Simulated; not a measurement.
**GaN: band gap against strain**

GaN (wurtzite, P6_3mc, 11.371 Å³/atom at rest, c along z) under an engineering shear γ in the xz plane. PBEsol in a plane-wave DFT program (PAW, default set), 420 eV, 12×12×7 Γ-centred mesh, Fermi-Dirac smearing 0.05 eV; ions are relaxed within the symmetry of each cell. Gaps are the smallest over the k-mesh and a band path, without spin-orbit coupling; in all rows the valence edge lies at Γ and the conduction edge at Γ.

Here s stands for strain and Eg for gap.

| strain (%) | gap (eV) |
|---|---|
| 0.00 | 1.875 |
| 0.66 | 1.868 |
| 1.34 | 1.852 |
| 2.00 | 1.833 |
| 4.00 | ? |

Question: Using a straight line, estimate the missing Eg at s = 4.00 from the other rows, showing the fit.

Answer: Means: s 1.0000, Eg 1.8570. About the means, the sum of products is -0.047440 and the sum of squares of s is 2.2312; the slope is their ratio. Least squares gives Eg = 1.8783 - 0.02126·s. Residuals (row less fit): -0.0033, 0.0037, 0.0022, -0.0028; standard error 0.0043 (degrees of freedom: 2). Over these rows the gap moves by -2.1 ± 0.3 eV per unit strain. At the withheld row, Eg = 1.8783 - 0.02126 × 4.00 = 1.7933 eV. The calculation gives 1.770 eV, 0.0233 eV below the prediction (22.2 % of the range of Eg in the table). The row lies outside the fitted rows, so this is an extrapolation. From the scatter of the fitted rows alone, a prediction at this place has a standard error of 0.0099 eV, so the miss is 2.4 times that.

In wurtzite, shears of γ and -γ in the xz plane are equivalent by symmetry, so the gap is even in γ and has no linear term at zero shear. The fitted slope is only an average over the fitted rows, and a straight line isn't the law here. Rows are the converged runs of the series near zero and its far end; series whose fitted rows scatter by over a few per cent of the range, as at a crossing or softening among them, aren't shown in this form. Most that stay on the fit to the last digits aren't either.
